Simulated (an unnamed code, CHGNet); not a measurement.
**Volume per atom of LiAlO₂ (R-3m, No. 166, 4 atoms in the cell; start mp-8001; the layered α phase, of α-NaFeO₂ type) at several levels of theory**

No measured value is used here.

| level (code) | value (Å³/atom) |
|---|---|
| CHGNet-r²SCAN | 7.94 |
| LDA (unnamed code) | 7.73 |
| PBE (unnamed code) | 8.27 |
| PBEsol (unnamed code) | 8.04 |
| PBE-D4 (unnamed code) | 8.05 |
| r²SCAN (unnamed code) | 7.99 |
| r²SCAN-D4 (unnamed code) | 7.92 |
| HSE06 (unnamed code) | 7.97 |

CHGNet-r²SCAN, LDA, PBE, PBEsol, PBE-D4, r²SCAN, r²SCAN-D4, HSE06: the relaxation could not lower the start's symmetry, so the cell can be a saddle point above a distorted one. K meshes differ between the levels. The unnamed code's density-functional and Hartree–Fock values are scalar-relativistic unless marked +SOC, with PAW data made under PBE.

Machine-learned potentials (CHGNet-r²SCAN) are trained on DFT data: a solid inside that data is no test of them.

A start named mp-… is a Materials Project structure, which need not be a measured phase.

The unnamed code is an electronic-structure program.
